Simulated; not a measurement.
How far PBE-D3(BJ) and r2SCAN+rVV10 part for PbI2, biaxial strain +4.47 %, plane normal [001], relaxed out of plane

Consider PbI$_{2}$ in the CdI2 type structure (space group P-3m1, No. 164; a = 4.559 Å, c = 6.973 Å). Axes: x lies along a and z along c of the hexagonal cell.

(Cell as relaxed with PBE-D3(BJ).)

Levels (PAW): PBE-D3(BJ) (420 eV, no SOC); r2SCAN+rVV10 (500 eV, no spin-orbit coupling).

Each level relaxes its own structure.

```tsv
base	PBE-D3(BJ)	r2SCAN+rVV10
volume per atom	41.84 Å³	42.34 Å³
lattice parameter a	4.559 Å	4.560 Å
band gap	2.18 eV	2.58 eV
```

Perturbation: biaxial strain +4.47 %, plane normal [001], relaxed out of plane (Cartesian); in-plane vectors clamped, the third vector and the atoms free.

```json
[
 {"quantity": "shift of the gap caused by the change", "PBE-D3(BJ)": "-0.18 eV", "r2SCAN+rVV10": "-0.23 eV"},
 {"quantity": "shortest interatomic distance", "PBE-D3(BJ)": "3.270 Å", "r2SCAN+rVV10": "3.267 Å"}
]
```

PBE-D3(BJ)'s shift of the gap caused by the change lies 0.05 eV above r2SCAN+rVV10's; PBE-D3(BJ)'s shortest interatomic distance lies 0.003 Å above r2SCAN+rVV10's (0.1 %). Neither level is exact; r2SCAN+rVV10 is the comparison here, not a measurement.

With I and Pb present, leaving out spin-orbit coupling can change the band edges. Gaps are Kohn–Sham eigenvalue differences; semilocal functionals usually give less than the measured gap. Stability against distortions was not tested.
